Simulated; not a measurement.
Consider the energy of one form of BN over another. The value is E(A) − E(B), in meV per atom.

A: BN (NiAs type, P6₃/mmc), 4 atoms in the cell; this is a hypothetical structure built by hand, k-point mesh 18×18×10 on the run's own vectors.
```
BN
1.0
    2.49972     0.00000     0.00000
   -1.24986     2.16482     0.00000
    0.00000     0.00000     4.02171
B N
2 2
Cartesian
  0.00000   0.00000   0.00000
  0.00000   0.00000   2.01086
  0.00000   1.44321   1.00543
  1.24986   0.72161   3.01628
```

B: BN (rock salt, Fm-3m), 2 atoms in the cell; this too is a hypothetical structure built by hand (BN's well-known forms are layered, zinc blende and wurtzite), k-point mesh 18×18×18 on the run's own vectors.
```yaml
crystal:
  lattice:
    - [0.00000, 1.75149, 1.75149]
    - [1.75149, 0.00000, 1.75149]
    - [1.75149, 1.75149, 0.00000]
  atoms:
    - { symbol: B, position: [0.00000, 0.00000, 0.00000] }
    - { symbol: N, position: [0.50000, 0.50000, 0.50000] }
```

Plane-wave PAW calculations with the program, its PAW set soft_1, cutoff 420 eV, 500 eV for r2SCAN. The structures are at rest with PBE; other levels are single points on them. HSE06 runs on coarser k-point meshes, mended by the PBE difference between the two meshes. Neutral cells; Fermi-Dirac smearing of at most 0.05 eV in the solids, energies taken to zero width. The lattices are those relaxed with PBE, so at other levels the solids can be strained, which adds to the spread. A dispersion term (D3(BJ), or D4 for r2SCAN) was computed beside these levels and is taken off wherever the name lacks it. Static lattices, no vibrational contributions.

Problem. Estimate the value that HSE06 returns for this input.

Solution. 10 meV/atom for A less B, so BN (rock salt, Fm-3m) (B) lies lower.

Problem. What do the other levels give, and how wide is the spread?

Solution. 
```csv
Functional,value (meV/atom),less HSE06
r2SCAN,6,-4
```

The levels span 4 meV/atom, from r2SCAN (6) to HSE06 (10).
